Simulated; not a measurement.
The reference is InP in the zinc blende structure (space group F-43m, No. 216; a = 5.9595 Å).

All numbers come from plane-wave PAW DFT at the PBE level (unnamed code 420 eV), no spin-orbit coupling.

Its conduction minimum is a single valley at Γ with mass 0.037 mₑ.

Now apply this change: 0.0529 electrons added to each cell, a density of 1.0×10^21 cm⁻³, with a uniform compensating background at fixed cell and a 300 K Fermi–Dirac width.

Q: Where would a parabolic band put the Fermi level, and where does the calculation put it?

A: k_F = (3π²n)^(1/3) = 0.309 Å⁻¹, so ħ²k_F²/2m = 9.9 eV above the band edge at zero temperature. The calculation gives 1.15 eV (to 0.05 eV): the band is strongly non-parabolic or higher valleys fill at this density.

Carriers are added with a uniform compensating background; total energy and stress of such cells depend on the potential's zero and are not compared. Masses are band curvatures over ±0.01 Å⁻¹ around the edge. Each relaxation kept the symmetry of its starting cell; stability was not tested.
